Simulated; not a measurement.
The reference is CaSe in the rock salt structure (space group Fm-3m, No. 225; a = 5.958 Å). Axes: x, y, z lie along the cube axes.

Level of theory: PBE (PAW, no SOC).

For the base:

- Band gap: 2.08 eV
- Shortest interatomic distance: 2.979 Å

Perturbation: tensile biaxial strain of 0.50 % in the plane normal to [001], as in epitaxy on a mismatched substrate; the out-of-plane cell vector and the atoms relax.

Problem. How does this affect the band gap, shortest interatomic distance, out-of-plane strain and energy relative to the base?

Solution. The band gap rises by 0.015 eV to 2.10 eV; the shortest interatomic distance drops by 0.006 Å, from 2.979 Å to 2.973 Å; the out-of-plane strain comes out as -0.18 %; the energy rises by 0.5 meV/atom.

No phonon test of stability was made.
